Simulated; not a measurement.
The reference is C (space group P-3m1, No. 164; a = 2.455 Å, c = 24.125 Å; a cell from a computed database, its experimental status unchecked; an AB-stacked graphene bilayer, with vacuum along the Cartesian z axis filling most of the cell). Axes: x lies along a and z along c of the hexagonal cell.

Calculations: r2SCAN+rVV10 (plane waves to 500 eV, PAW, without spin-orbit coupling).

Modification: an isotropic linear strain of −1.89 %, atoms relaxed at fixed cell.

**Question.** Predict the stress tensor, averaged over the whole cell with its vacuum, and say whether it gives a bulk modulus of the material.

**Answer.** Stress of the strained cell less that of the base (GPa, compression positive):
```
    7.6     0.0     0.0
    0.0     7.6     0.0
    0.0     0.0     0.0
```

It gives no bulk modulus. The in-plane stress comes from the two stiff sheets but is averaged over the vacuum too, so its size depends on the chosen cell height. Along z the strain mostly shrinks the vacuum, and the atoms relax freely, so no stress builds up there.

As a check, the harmonic strain energy −½ V₀ Δσ:ε is 28 meV/atom; the computed energy rise is 26 meV/atom.

Both cells are gapless and were run on a Γ-centred 15 × 15 × 2 k-mesh. No phonon test of stability was made. This is not the structure that C has at room temperature and ambient pressure.

The program is a first-principles code.
